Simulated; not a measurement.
Starting geometry of a relaxation of a model of amorphous Si$_{60}$P$_{6}$O$_{135}$, as a machine-learned potential (CHGNet) left it. It is a model cell: composition and starting density were chosen by hand, and all elements were melted together.

```
O45P2Si20
1.0
   14.40982     0.00000     0.00000
    0.00000    14.40982     0.00000
    0.00000     0.00000    14.40982
Si P O
60 6 135
Direct
  0.37036   0.48967   0.53580
  0.42889   0.31133   0.05508
  0.68616   0.90839   0.48152
  0.32762   0.89710   0.30859
  0.87971   0.15305   0.59076
  0.42765   0.94317   0.96284
  0.39892   0.36426   0.36322
  0.15563   0.08420   0.12020
  0.03572   0.65938   0.65786
  0.40189   0.84898   0.12930
  0.26802   0.20540   0.70473
  0.50787   0.69248   0.22341
  0.88206   0.87810   0.54067
  0.37498   0.07306   0.59900
  0.95044   0.40925   0.22834
  0.91805   0.33569   0.70252
  0.34298   0.15849   0.40822
  0.44250   0.67849   0.57697
  0.62892   0.14468   0.34526
  0.55801   0.62856   0.01926
  0.78042   0.01269   0.30829
  0.37836   0.61813   0.89138
  0.22629   0.38120   0.25069
  0.52125   0.70678   0.76495
  0.26312   0.35603   0.64915
  0.92184   0.68543   0.47288
  0.12783   0.65547   0.19836
  0.98042   0.77896   0.28331
  0.67012   0.44557   0.81839
  0.56875   0.99870   0.63995
  0.77391   0.27434   0.84118
  0.58917   0.71366   0.42478
  0.55905   0.31674   0.24111
  0.74633   0.41381   0.61680
  0.50443   0.45874   0.93611
  0.12067   0.93805   0.97198
  0.56901   0.90011   0.83097
  0.22420   0.40708   0.06011
  0.99713   0.98948   0.66147
  0.09651   0.45413   0.71544
  0.77894   0.08095   0.90433
  0.17990   0.04442   0.33759
  0.70728   0.12573   0.71668
  0.33510   0.12333   0.99937
  0.68827   0.93491   0.00142
  0.74483   0.55840   0.45159
  0.69965   0.64640   0.86133
  0.98986   0.57299   0.08506
  0.97769   0.97402   0.36626
  0.08997   0.49517   0.34617
  0.21569   0.95617   0.64980
  0.09524   0.27360   0.14422
  0.89926   0.73834   0.81792
  0.19389   0.52752   0.87929
  0.22943   0.06024   0.82760
  0.28553   0.80052   0.96985
  0.94178   0.94660   0.86146
  0.22732   0.74286   0.60279
  0.74695   0.25289   0.47244
  0.31433   0.68164   0.28643
  0.75024   0.39474   0.30633
  0.47069   0.03362   0.30528
  0.21116   0.60431   0.45883
  0.71835   0.88710   0.15514
  0.00081   0.58812   0.88744
  0.83977   0.66881   0.18254
  0.79374   0.19238   0.91702
  0.12054   0.98689   0.07476
  0.93809   0.89565   0.63677
  0.79371   0.70319   0.83322
  0.55937   0.45214   0.83692
  0.01579   0.91509   0.93989
  0.44375   0.56411   0.57487
  0.65319   0.19746   0.44282
  0.17407   0.42040   0.34327
  0.10645   0.97782   0.63938
  0.41245   0.63545   0.25787
  0.09580   0.57648   0.27175
  0.33633   0.37945   0.27110
  0.19042   0.14376   0.75957
  0.64397   0.80705   0.45693
  0.21109   0.45334   0.16451
  0.71080   0.23145   0.75562
  0.92376   0.24223   0.64035
  0.77688   0.91686   0.54934
  0.78952   0.10994   0.64193
  0.84793   0.60257   0.45035
  0.32825   0.36246   0.06424
  0.55265   0.06393   0.37365
  0.77131   0.31790   0.37817
  0.07555   0.16577   0.11799
  0.40520   0.50885   0.92604
  0.56861   0.51463   0.01172
  0.96015   0.07402   0.59464
  0.39707   0.12142   0.49976
  0.21121   0.48470   0.98252
  0.77870   0.96446   0.20529
  0.33848   0.91638   0.19765
  0.65789   0.62773   0.45210
  0.06219   0.55264   0.67574
  0.71056   0.04422   0.98563
  0.88825   0.03559   0.33292
  0.18198   0.06693   0.22783
  0.23511   0.85309   0.61018
  0.36259   0.14600   0.68511
  0.72248   0.95204   0.38329
  0.89365   0.85050   0.82704
  0.28981   0.30839   0.75134
  0.98426   0.00440   0.77276
  0.39324   0.45224   0.43293
  0.47153   0.88163   0.04651
  0.07286   0.03521   0.37487
  0.99432   0.88996   0.29379
  0.59856   0.93147   0.72636
  0.64948   0.66998   0.96133
  0.23863   0.67216   0.20422
  0.23530   0.94560   0.35203
  0.99831   0.31373   0.19073
  0.83544   0.39489   0.24128
  0.96256   0.69094   0.90220
  0.98238   0.53297   0.98039
  0.88364   0.76276   0.22640
  0.32041   0.78557   0.33121
  0.17849   0.84115   0.97006
  0.99089   0.44137   0.33116
  0.51061   0.72346   0.65307
  0.69289   0.81172   0.21970
  0.58363   0.21078   0.26639
  0.86259   0.77044   0.51612
  0.66528   0.37253   0.24323
  0.10876   0.60763   0.88671
  0.14202   0.44799   0.81795
  0.51252   0.80448   0.82087
  0.87313   0.02047   0.91182
  0.26950   0.61171   0.36974
  0.40582   0.20506   0.02850
  0.73177   0.49612   0.54287
  0.29989   0.70215   0.92071
  0.50002   0.97533   0.88165
  0.39066   0.02994   0.02258
  0.33425   0.70597   0.60357
  0.71432   0.36047   0.88054
  0.26733   0.54549   0.52729
  0.87424   0.30979   0.80325
  0.24245   0.12860   0.06314
  0.48636   0.71007   0.47636
  0.72165   0.31734   0.56024
  0.72919   0.05850   0.80485
  0.72568   0.11076   0.29962
  0.94868   0.92739   0.46421
  0.13875   0.71179   0.66572
  0.46858   0.79553   0.20151
  0.74908   0.68805   0.13452
  0.13823   0.33014   0.05454
  0.83890   0.18857   0.48859
  0.45647   0.00185   0.62936
  0.31993   0.79050   0.07754
  0.57238   0.70037   0.31482
  0.91308   0.65317   0.09937
  0.60827   0.96547   0.53979
  0.23380   0.25282   0.60458
  0.43700   0.64040   0.79442
  0.34368   0.88352   0.91648
  0.63218   0.93464   0.10290
  0.31029   0.11381   0.88790
  0.77281   0.87415   0.05676
  0.23480   0.12654   0.39555
  0.96914   0.48322   0.14832
  0.65545   0.88646   0.90541
  0.09329   0.61763   0.09821
  0.50225   0.01920   0.21028
  0.07329   0.74949   0.22603
  0.97751   0.72042   0.38079
  0.85462   0.41175   0.64766
  0.15549   0.01909   0.90037
  0.55457   0.64816   0.13202
  0.19290   0.70340   0.49550
  0.39728   0.11585   0.31579
  0.49701   0.32128   0.14821
  0.11660   0.55332   0.44485
  0.95630   0.70870   0.72266
  0.62583   0.66741   0.77795
  0.17775   0.28179   0.22454
  0.48972   0.35253   0.97104
  0.35986   0.26997   0.41042
  0.02182   0.37186   0.71044
  0.72636   0.53678   0.85278
  0.50676   0.36285   0.32948
  0.68067   0.42752   0.70636
  0.73230   0.48582   0.35840
  0.25454   0.97436   0.75576
  0.27553   0.02227   0.58112
  0.42170   0.94742   0.35684
  0.60882   0.10203   0.66715
  0.95554   0.53622   0.81221
  0.99777   0.65902   0.55140
  0.28380   0.56726   0.83014
  0.46167   0.66332   0.97155
  0.17917   0.42815   0.64170
  0.84431   0.59127   0.25096
  0.35567   0.40377   0.60519
```

All values below come from PBE, scalar-relativistic without spin-orbit coupling (plane waves to 420 eV, PAW). Sampling: the zone centre alone; Fermi-Dirac width 0.02 eV; no spin polarisation. The cell may change its shape at fixed volume.

Cut-offs for bonds: Si-Si 2.60 Å, Si-P 2.55 Å, Si-O 1.98 Å, P-P 2.50 Å, P-O 1.84 Å, O-O 1.58 Å. Two cations that share two anions don't count as bonded, nor two that share one unless they lie closer than Si-Si 2.38 Å, Si-P 2.33 Å, P-P 2.29 Å.

Q: What does the relaxation do?

A: The energy falls by 12 meV/atom in 52 steps, and the largest force component goes from 3.47 to 0.020 eV/Å. Self-consistency was reached. Stress components of up to 1.5 GPa stay. Mean coordination at one set of cut-offs (metal atoms count anions alone where O, N, F or Cl are present): Si 4.02 to 4.03, P 4.00 to 4.00, O 1.96 to 1.97. A later run seeded with moments lost them.

Q: Which 12 atoms move most, and how (Å, apart from the cell's own change and a common shift)?

A: 
```tsv
atom	dx	dy	dz
O153	0.17	-0.73	2.33
O200	1.22	0.01	-0.01
O159	-1.02	-0.27	0.40
O138	0.40	0.67	-0.61
O127	0.38	-0.49	-0.77
O197	-0.32	0.48	0.70
O121	-0.72	0.42	0.34
O140	0.61	0.48	-0.23
P66	0.06	-0.20	0.76
Si48	-0.61	0.06	0.51
O170	-0.61	0.27	0.27
O131	-0.32	0.04	0.62
```
